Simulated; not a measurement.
A structure of Y-slab on MoTe2 (a run towards one local minimum of the spacing) (MoTe2 trigonal-prismatic (1H); facing atoms over hollows or bridges; layers strained to one cell) off equilibrium:

```yaml
crystal:
  lattice:
    - [3.50361, 0.00000, 0.00000]
    - [-1.75181, 3.03422, 0.00000]
    - [0.00000, 0.00000, 32.95000]
  atoms:
    - { symbol: Te, position: [0.66667, 0.33333, 0.27314] }
    - { symbol: Mo, position: [0.33333, 0.66667, 0.32807] }
    - { symbol: Te, position: [0.66667, 0.33333, 0.38300] }
    - { symbol: Y, position: [0.33333, 0.66667, 0.47102] }
    - { symbol: Y, position: [0.00000, 0.00000, 0.55630] }
    - { symbol: Y, position: [0.33333, 0.66667, 0.64158] }
    - { symbol: Y, position: [0.00000, 0.00000, 0.72686] }
```

The numbers are results of PBE (plane waves to 420 eV, PAW), not measurements. No spin–orbit coupling; the runs are not spin-polarised. Its k-point mesh 15×15×1, Fermi–Dirac width 0.05 eV. A dipole correction is on.

Question: What forces act on the atoms (eV/Å, in the order given)?

Answer: 
```json
[
 {"atom": "Te1", "Fx": "0.000", "Fy": "0.000", "Fz": "-0.293"},
 {"atom": "Mo2", "Fx": "0.000", "Fy": "0.000", "Fz": "-0.208"},
 {"atom": "Te3", "Fx": "0.000", "Fy": "0.000", "Fz": "0.965"},
 {"atom": "Y4", "Fx": "0.000", "Fy": "0.000", "Fz": "-0.550"},
 {"atom": "Y5", "Fx": "0.000", "Fy": "0.000", "Fz": "-0.206"},
 {"atom": "Y6", "Fx": "0.000", "Fy": "0.000", "Fz": "0.189"},
 {"atom": "Y7", "Fx": "0.000", "Fy": "0.000", "Fz": "0.103"}
]
```
